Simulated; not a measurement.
## metastable polar orthorhombic ZrO2: the defect S_O

Method: PBE, PAW (plane waves to 420 eV). The supercell holds 96 host sites (2×2×2 repeats of a cell of 12 atoms), with a 2×2×2 shifted k-point sampling for the final energies. Site at the start: the O(2) site. Charged cells carry a point-charge image correction with potential alignment at far atoms. Dielectric constants: PBE linear response of the host. A cell of this size leaves errors of a few tenths of an eV.  Spin–orbit coupling is left out. Each state is the lowest found from its start.

Formation energies E_f are given with the Fermi level at the valence-band maximum. Chemical conditions: Zr-rich (Δμ(O) = -5.09 eV, Δμ(S) = -2.36 eV, bounded by ZrS2 (P-3m1); only phases computed here count, gases as isolated molecules at 0 K). Reference phases: O: O2 molecule in a box, S: S8 molecule in a box.

Charges with a result: +1, 0, −1. Others weren't obtained, and one of them could lie lower, also by skipping a charge.

```json
[
 {"charge": "+1", "moment (μB)": "1.0", "point group": "C1", "largest move off a lattice site (Å)": "0.49", "image correction with alignment (eV)": "0.14", "E_f, Zr-rich (eV)": "1.83"},
 {"charge": "0", "moment (μB)": "not spin-polarised", "point group": "C1", "largest move off a lattice site (Å)": "0.37", "image correction with alignment (eV)": "0.00", "E_f, Zr-rich (eV)": "2.46"},
 {"charge": "−1*", "moment (μB)": "quenched", "point group": "C1", "largest move off a lattice site (Å)": "0.46", "image correction with alignment (eV)": "–", "E_f, Zr-rich (eV)": "–"}
]
```

* At this level the carrier isn't localised at the defect: at charge −1 electrons occupy the conduction band. Such a state is shallow or no state of the defect, and this cell gives it no level.

Point groups are those of the whole cell at tolerances of 0.03 and 0.1 Å ("near" where only the looser one holds); none is given for unsettled states.

Starting moments that weren't kept: charge −1 began with 1 μB and ended with 0.0.

Transition levels above the valence-band maximum: ε(+1/0) = 0.63 eV. On the lower envelope of the bound states, inside the gap: (+1/0) at 0.63 eV.

Flagged in the runs: a host whose relaxation on this sampling wasn't shown to rest.

All states together cost very roughly 2.3 core-hours.
